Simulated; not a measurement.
A structure of (Au,Pt) alloy cell Au7Pt (face-centred cubic start) off equilibrium:

```
CELL_PARAMETERS angstrom
      0.00037    -0.00013     8.28739
      8.28676    -0.00001     0.00037
     -0.00001     8.28708    -0.00013
ATOMIC_POSITIONS crystal
  Au 0.00052 0.50008 0.99979
  Au 0.00377 0.75332 0.25014
  Au 0.25224 0.75507 0.99730
  Au 0.00575 0.99998 0.99988
  Au 0.00552 0.24723 0.25258
  Au 0.00337 0.49705 0.50027
  Au 0.00327 0.75308 0.74989
  Au 0.25018 0.24468 0.99973
  Au 0.25026 0.49726 0.25309
  Au 0.25219 0.75427 0.50222
  Au 0.49937 0.50300 0.99695
  Au 0.49671 0.75315 0.25018
  Au 0.74690 0.75040 0.99704
  Au 0.00719 0.00183 0.50033
  Au 0.00623 0.24705 0.74733
  Pt 0.25042 0.00233 0.25285
  Pt 0.25039 0.24451 0.50039
  Au 0.25253 0.50025 0.74724
  Au 0.49505 0.99797 0.99764
  Au 0.49439 0.24698 0.25299
  Au 0.49700 0.50004 0.50262
  Pt 0.49620 0.75330 0.74967
  Au 0.74983 0.24964 0.99975
  Au 0.74977 0.50013 0.25023
  Au 0.74645 0.75029 0.50301
  Pt 0.25253 0.99991 0.74760
  Au 0.49411 0.99979 0.50205
  Au 0.49461 0.24737 0.74743
  Au 0.74990 0.99995 0.25003
  Au 0.74980 0.24973 0.50022
  Au 0.74683 0.50302 0.74971
  Au 0.74675 0.99737 0.74981
```

Method: PBE (plane waves to 420 eV, PAW). Scalar-relativistic, without spin–orbit coupling. Its k-point mesh 5×5×5, Fermi–Dirac width 0.05 eV.

Problem. What forces act on the atoms (eV/Å, in the order given), and what is the pressure?

Solution. 
| atom | Fx | Fy | Fz |
|---|---|---|---|
| Au1 | -0.001 | -0.021 | 0.053 |
| Au2 | -0.064 | 0.024 | -0.053 |
| Au3 | -0.181 | 0.077 | -0.078 |
| Au4 | 0.010 | -0.022 | -0.150 |
| Au5 | 0.041 | -0.065 | -0.123 |
| Au6 | 0.081 | 0.026 | -0.059 |
| Au7 | -0.051 | -0.030 | -0.053 |
| Au8 | 0.175 | -0.009 | 0.040 |
| Au9 | 0.093 | -0.099 | 0.030 |
| Au10 | -0.149 | -0.059 | -0.068 |
| Au11 | -0.090 | 0.085 | -0.080 |
| Au12 | -0.058 | 0.007 | 0.017 |
| Au13 | 0.041 | 0.088 | 0.080 |
| Au14 | -0.088 | 0.018 | -0.197 |
| Au15 | 0.045 | 0.078 | -0.143 |
| Pt16 | -0.094 | -0.066 | 0.020 |
| Pt17 | 0.124 | 0.020 | 0.029 |
| Au18 | -0.006 | 0.105 | -0.097 |
| Au19 | 0.114 | 0.062 | 0.136 |
| Au20 | 0.068 | -0.082 | 0.133 |
| Au21 | -0.012 | -0.092 | 0.043 |
| Pt22 | -0.042 | -0.018 | 0.012 |
| Au23 | -0.033 | -0.033 | -0.010 |
| Au24 | 0.019 | 0.017 | -0.012 |
| Au25 | 0.009 | -0.097 | 0.096 |
| Pt26 | -0.010 | 0.063 | -0.061 |
| Au27 | 0.015 | -0.059 | 0.173 |
| Au28 | 0.053 | 0.067 | 0.113 |
| Au29 | -0.004 | 0.003 | 0.009 |
| Au30 | -0.027 | 0.034 | 0.003 |
| Au31 | -0.105 | -0.021 | 0.095 |
| Au32 | 0.126 | 0.001 | 0.104 |

Pressure: -1.18 GPa.
